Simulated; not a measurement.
# Hypothetical CsCl type NbAs: thickness series

The reference is NbAs in the CsCl type structure (space group Pm-3m, No. 221; a = 3.180 Å; a hypothetical phase, not in the database extracts checked). Axes: x, y, z lie along the cube axes.

Free-standing slabs (2 atom(s) a layer) normal to [110] with 15 Å of vacuum; in-plane cell held at bulk.

Calculations: unnamed code, PBEsol, PAW, cutoff 420 eV, no spin-orbit coupling.

Notes on the quantities. excess energy per area of both faces: slab less bulk energy over the cell's area: twice a surface energy; uncertain by up to 0.2 J/m²; layer's space group: with vacuum.

| variant | thickness between the outermost nuclei | excess energy per area of both faces | shortest interatomic distance | layer's space group |
|---|---|---|---|---|
| base | – | – | 2.754 Å | – |
| 1 layer | – | – | 2.754 Å | Pmmm (No. 47) |
| 2 layers | 2.50 Å | [?] | 2.636 Å | Pmma (No. 51) |
| 3 layers | 4.66 Å | 2.7 J/m² | 2.602 Å | Pmmm (No. 47) |
| 4 layers | 6.97 Å | [?] | [?] | Pmma (No. 51) |
| 5 layers | 9.21 Å | 2.5 J/m² | 2.611 Å | Pmmm (No. 47) |
| 6 layers | 11.50 Å | 2.4 J/m² | 2.609 Å | Pmma (No. 51) |
| 7 layers | 13.73 Å | 2.5 J/m² | 2.610 Å | Pmmm (No. 47) |

Task: Some entries are withheld; estimate them.

Result: 
- 2 layers, excess energy per area of both faces: 1.86 J/m²
- 4 layers, excess energy per area of both faces: 2.3 J/m²
- 4 layers, shortest interatomic distance: 2.606 Å

Slab and bulk use different k-meshes, which limits the precision of the excess energy. Whether these cells are dynamically stable was not tested. All final runs are without spin polarisation. Magnetic states of the thin slabs are therefore not ruled out.
